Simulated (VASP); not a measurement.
**TiSe2: stress against strain**

TiSe2 (1T layered, P-3m1, 23.732 Å³/atom and stress up to 0.12 GPa in the relaxed cell, c along z) under a strain ε along c (axis z), the other axes held. PBE in VASP (plane waves, PAW), 480 eV, 14×14×8 Γ-centred mesh, Methfessel-Paxton smearing 0.10 eV; ions are relaxed, or left where forces stay under 0.02 eV/Å, within the symmetry of each cell. Against the start cell, which lies near the measured one, the relaxed cell differs by 9.2 % in volume and 9.1 % in c; the values below rest on it. Stress is positive for a compressed cell.

Here s stands for strain and y for stress zz.

| strain (%) | stress zz (GPa) |
|---|---|
| -3.00 | ? |
| -1.50 | 0.26 |
| -1.00 | 0.20 |
| 0.00 | 0.12 |
| 1.50 | 0.01 |

Problem. Fit y against s with a straight line, and predict the withheld value at s = -3.00.

Solution. Means: s -0.25000, y 0.148. About the means, the sum of products is -0.42750 and the sum of squares of s is 5.2500; the slope is their ratio. Least squares gives y = 0.127 - 0.0814·s. Residuals (row less fit): 0.011, -0.008, -0.007, 0.005; standard error 0.011 (degrees of freedom: 2). The slope gives the elastic constant C33 = about 8.1 GPa. At the withheld row, y = 0.127 - 0.0814 × (-3.0) = 0.371 GPa. The calculation gives 0.49 GPa, 0.119 GPa above the prediction (24.8 % of the range of y in the table). The row lies outside the fitted rows, so this is an extrapolation. From the scatter of the fitted rows alone, a prediction at this place has a standard error of 0.019 GPa, so the miss is 6.3 times that.

A polynomial of degree 2 through the 9 other runs of the series gives 0.46 there, so most of the miss is curvature that the fit leaves out. In a metal these values are sensitive to mesh and smearing; energies are taken to zero smearing, stresses follow the free energy. The runs aren't spin-polarised. For TiSe2: without a dispersion term in the relaxation, distances and binding between the weakly bound layers, chains or molecules are unreliable, and so is what depends on them. Rows are the converged runs of the series near zero and its far end, less any whose ions stayed unrelaxed beside relaxed ones; series whose fitted rows scatter by over a few per cent of the range, as at a crossing or softening among them, aren't shown in this form. Most that stay on the fit to the last digits aren't either.
